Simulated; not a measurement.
A stack in vacuum: In-slab (four triangular atomic layers of In, √3×√3) on MoSe2 (√3×√3), started at parallel, shifted by (1/3,2/3) (MoSe2 trigonal-prismatic (1H); the planes next to the gap being Se below and In above; layers strained to one cell); relaxed from a spacing of 2.9 Å in a fixed cell, with the lateral registry kept by symmetry, so it need not be a minimum against sliding.

All values below come from PBE+D3(BJ) (plane waves to 420 eV, PAW). Spin–orbit coupling is left out; the runs are not spin-polarised. Its k-point mesh 9×9×1, Fermi–Dirac width 0.05 eV. A dipole correction is on.

Problem. Predict its spacing, binding and band alignment.

Solution. 
* **gap between facing atomic planes**: 3.00 Å
* **step of the vacuum level across the stack (top less bottom)**: -0.52 eV
* **in-plane strain of In-slab against the same thin slab relaxed alone**: -0.9 %
* **interaction energy of the frozen layers**: -39.4 meV/Å²
* **interaction energy without the D3 term at this geometry**: -3.0 meV/Å²
* **work functions of the lower and upper faces**: 4.19 and 3.67 eV
* **electron and hole barriers of MoSe2, by shifting the isolated sheet's edges rigidly with the potential inside it**: 0.45 and 1.11 eV
* **work function of the free In-slab face**: 3.75 eV
* **electron barrier by the Schottky–Mott rule, from the layers frozen as in the stack**: 0.05 eV
